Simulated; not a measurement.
**How far PBE-D3(BJ) and r2SCAN+rVV10 part for SnO, isotropic strain +1.97 %**

Consider SnO in the litharge type structure (space group P4/nmm, No. 129; a = 3.836 Å, c = 4.757 Å; layered, stacked along the Cartesian z axis).

(Cell as relaxed with PBE-D3(BJ).)

Levels (PAW, earlier PAW set): PBE-D3(BJ) (420 eV, no SOC); r2SCAN+rVV10 (500 eV, scalar-relativistic without spin-orbit coupling).

Each level relaxes its own structure.

```
base                 PBE-D3(BJ)  r2SCAN+rVV10
-------------------  ----------  ------------
volume per atom        17.50 Å³      17.13 Å³
lattice parameter a    383.6 pm      379.3 pm
band gap                   zero          zero
```

Modification: every lattice vector is stretched by 1.97 %; the atoms relax in the strained cell.

```tsv
quantity	PBE-D3(BJ)	r2SCAN+rVV10
gap character	indirect, k = (0.083, 0.083, 0) in the run's primitive reciprocal basis → M	(withheld)
pressure (mean of the normal stresses, compression positive)	-2.6 GPa	(withheld)
band gap	0.44 eV	(withheld)
energy relative to the base (free energy F)	+8.9 meV/atom	(withheld)
```

Given the PBE-D3(BJ) results, estimate those of r2SCAN+rVV10.


- gap character, r2SCAN+rVV10: indirect, M–Γ (87 % along) → M
- pressure (mean of the normal stresses, compression positive), r2SCAN+rVV10: -2.9 GPa
- band gap, r2SCAN+rVV10: 0.53 eV
- energy relative to the base (free energy F), r2SCAN+rVV10: +9.9 meV/atom

Both gaps are indirect, from a point on the Γ–M line near Γ to M, and the small shift of that point is no more than the spacing of the sampled k-points; PBE-D3(BJ)'s pressure lies 0.36 GPa above r2SCAN+rVV10's; PBE-D3(BJ)'s band gap lies 0.09 eV below r2SCAN+rVV10's; PBE-D3(BJ)'s energy relative to the base lies 1.0 meV/atom below r2SCAN+rVV10's. Neither level is exact; r2SCAN+rVV10 is the comparison here, not a measurement.

Stability against distortions was not tested. The final runs are not spin-polarised. The zero or small gap of SnO can change with the level of theory.
